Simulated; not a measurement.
# Thickness series in CuI

Consider CuI in the zinc blende structure (space group F-43m, No. 216; a = 6.023 Å). Axes: x, y, z lie along the cube axes.

Free-standing slabs (2 atom(s) a layer) normal to [110] with 15 Å of vacuum; in-plane cell held at bulk.

Level of theory: DFT with r2SCAN, PAW potentials and a 500 eV plane-wave cutoff, spin-orbit coupling left out.

Notes on the quantities. excess energy per area of both faces: slab less bulk energy over the cell's area: twice a surface energy; layer's space group: with vacuum.

| case | excess energy per area of both faces | band gap | gap character | layer's space group |
|---|---|---|---|---|
| base | – | 1.67 eV | – | – |
| 1 layer | – | 2.72 eV | indirect, Z → Γ | Pmm2 (No. 25) |
| 2 layers | 0.28 J/m² | 2.35 eV | direct at Γ | Pmn2_1 (No. 31) |
| 3 layers | 0.21 J/m² | 1.23 eV | indirect, Γ → X | Pmm2 (No. 25) |
| 4 layers | 0.28 J/m² | 2.13 eV | direct at Γ | Pmn2_1 (No. 31) |
| 5 layers | 0.28 J/m² | 2.02 eV | direct at Γ | Pmm2 (No. 25) |
| 6 layers | 0.28 J/m² | 1.98 eV | direct at Γ | Pmn2_1 (No. 31) |
| 7 layers | 0.28 J/m² | 1.93 eV | direct at Γ | Pmm2 (No. 25) |

The slabs' atoms were relaxed. The 3-layer slab relaxed into a more strongly distorted structure than the thicker ones, with the Cu of its middle layer well off the bulk-like site, so its low excess energy and small gap are not part of a smooth thickness trend. Slab and bulk use different k-meshes, which limits the precision of the excess energy. Spin-orbit coupling, missing from the scalar runs, can matter with I. No phonon test of stability was made. All final runs are without spin polarisation. k-point labels follow each cell's own Brillouin zone.
